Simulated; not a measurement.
## NiGe (0 0 1) on Si0.875Ge0.125, ordered (0 0 1), P on 4 of 4 substrate sites at each interface (film strained to the substrate, started from cuts of the bulks and a machine-learned relaxation; slabs Ge4Si32P8 and Ni18Ge24, which can lie off the formulas)

A periodic stack without vacuum, NiGe (0 0 1) on Si0.875Ge0.125, ordered (0 0 1), P on 4 of 4 substrate sites at each interface (film strained to the substrate, started from cuts of the bulks and a machine-learned relaxation; slabs Ge4Si32P8 and Ni18Ge24, which can lie off the formulas): substrate slab Ge4Si32P8, film Ni18Ge24, surface cells [[0, -1], [2, -1]] and [[1, 0], [1, 3]], film strained by +2.0 and +5.2 %, outermost planes Si/Si and Ge/Ge as cut, which need not be the usual terminations and can put a slab off its formula.

The start was prepared with a machine-learned potential, and the result is one local minimum, with the in-plane cell held and forces under 0.04 eV/Å; the film can end far from its bulk form.

These are PBE (plane waves to 420 eV, PAW) values and carry that method's errors. No spin–orbit coupling; the runs are not spin-polarised; PBE gaps are too small against experiment. Its k-point mesh 5×3×1, Fermi–Dirac width 0.05 eV.

| Quantity | Value |
|---|---|
| interface area | 60.5 Å² |
| period | 25.57 Å |
| heights between the nearest atoms of the two slabs at the two interfaces | 0.44 and 0.44 Å |
| Ge–P contacts across the interfaces within 1.22 times the sum of covalent radii | 14, mean 2.47 Å |
| Ni–P contacts across the interfaces within 1.22 times the sum of covalent radii | 2, mean 2.31 Å |
| Ge–Si contacts across the interfaces within 1.22 times the sum of covalent radii | 2, mean 2.47 Å |

```
CELL_PARAMETERS angstrom
      5.50034    -0.00002    -0.00068
      5.50034    10.99767    -0.25929
     -0.00175     3.05103    25.50916
ATOMIC_POSITIONS crystal
  Ge 0.05408 0.93152 0.17529
  Ge 0.56386 0.43215 0.18262
  Si 0.32248 0.17624 0.17703
  Si 0.80873 0.67465 0.18400
  P  0.57635 0.16669 0.01639
  P  0.11864 0.59670 0.02300
  P  0.91845 0.35770 0.02264
  P  0.29752 0.84617 0.01632
  Si 0.52711 0.92173 0.06789
  Si 0.04931 0.45641 0.07756
  Si 0.81155 0.22123 0.07222
  Si 0.27226 0.70016 0.07408
  Si 0.19400 0.06457 0.11983
  Si 0.67272 0.56997 0.12675
  Si 0.44444 0.31599 0.12739
  Si 0.90635 0.80682 0.12708
  Ge 0.09978 0.88426 0.39090
  Ge 0.61560 0.38229 0.39815
  Si 0.36964 0.12694 0.39147
  Si 0.85731 0.62766 0.39841
  Si 0.69781 0.04272 0.23308
  Si 0.19586 0.54148 0.23723
  Si 0.96552 0.28936 0.23285
  Si 0.43789 0.79165 0.23349
  Si 0.58462 0.90305 0.28531
  Si 0.09363 0.40113 0.28906
  Si 0.83804 0.15723 0.28533
  Si 0.33193 0.65533 0.28928
  Si 0.22397 0.02007 0.33726
  Si 0.72750 0.51845 0.34145
  Si 0.48353 0.26635 0.34144
  Si 0.96031 0.76414 0.34115
  Si 0.74168 0.99298 0.44780
  Si 0.24962 0.49812 0.45455
  Si 0.02995 0.23826 0.44711
  Si 0.47357 0.74738 0.44749
  Si 0.61421 0.85826 0.50035
  Si 0.19462 0.33773 0.50241
  Si 0.90346 0.10221 0.49705
  Si 0.31231 0.63675 0.50660
  P  0.25232 0.96052 0.55137
  P  0.84949 0.39155 0.55796
  P  0.57682 0.20241 0.55211
  P  0.93241 0.71340 0.55826
  Ni 0.34039 0.31858 0.69653
  Ni 0.97925 0.72146 0.64688
  Ni 0.72706 0.97520 0.67279
  Ni 0.90942 0.26376 0.71292
  Ni 0.53325 0.65196 0.66170
  Ni 0.17498 0.00500 0.69647
  Ge 0.60753 0.24481 0.77830
  Ge 0.23435 0.65564 0.73472
  Ge 0.93932 0.95053 0.76130
  Ge 0.99596 0.53055 0.68940
  Ge 0.61563 0.81570 0.70396
  Ge 0.39819 0.10711 0.73423
  Ge 0.53661 0.45335 0.66620
  Ge 0.16800 0.85967 0.63757
  Ge 0.73960 0.16718 0.65494
  Ge 0.10970 0.27179 0.63118
  Ge 0.66216 0.59861 0.57531
  Ge 0.42539 0.06829 0.60078
  Ni 0.37868 0.29468 0.86116
  Ni 0.12660 0.55347 0.87764
  Ni 0.77803 0.90656 0.91268
  Ni 0.21479 0.46288 0.77716
  Ni 0.90803 0.77169 0.79566
  Ni 0.61838 0.06435 0.82433
  Ni 0.68979 0.49385 0.74982
  Ni 0.39231 0.78699 0.77868
  Ni 0.08210 0.09541 0.79700
  Ni 0.91963 0.23966 0.87754
  Ni 0.61898 0.58346 0.90130
  Ni 0.36290 0.83723 0.92758
  Ge 0.59589 0.28624 0.94294
  Ge 0.50341 0.49006 0.97312
  Ge 0.80037 0.95974 0.99913
  Ge 0.01538 0.39128 0.91926
  Ge 0.82858 0.69870 0.93670
  Ge 0.38518 0.10548 0.90808
  Ge 0.55443 0.45124 0.83993
  Ge 0.18843 0.74302 0.87036
  Ge 0.99807 0.02793 0.88474
  Ge 0.03896 0.31344 0.79585
  Ge 0.78222 0.60801 0.81279
  Ge 0.48689 0.90262 0.83969
```
